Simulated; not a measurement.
## Lattice thermal conductivity of AlN (zinc blende, F-43m)

Method: the linearised phonon Boltzmann equation (three-phonon plus isotope scattering); PBEsol; third-order constants from a 128-atom supercell out to 5.1 Å, harmonic mesh 8×8×8, k mesh 8×8×8, scattering mesh 21×21×21. The cell is a database entry relaxed within its symmetry; it need not be the phase found at ambient conditions. Dynamical quadrupoles are not included in the interpolation of the phonons between the solved wave vectors. Unless called populations, κ holds the coherence term between modes besides the Boltzmann populations.

```
T (K)  κ (W/m/K)  κ, relaxation time  coherences (mean)
-----  ---------  ------------------  -----------------
200          530                 450              0.039
250          360                 310              0.059
300          270                 230              0.074
400          180                 160              0.094
500          140                 120               0.11
600          110                  98               0.12
800           82                  72               0.14
1000          64                  57               0.16
```

The highest phonon frequency is 26.4 THz. The exponent n of κ ∝ T⁻ⁿ above 300 K is 1.17.

The result is for a perfect infinite crystal and omits four-phonon processes.

No phase change or melting is allowed for: the numbers belong to this structure as given.

The PAW data sets were generated under PBE; their frozen cores and local potentials were regenerated for PBEsol in this run.
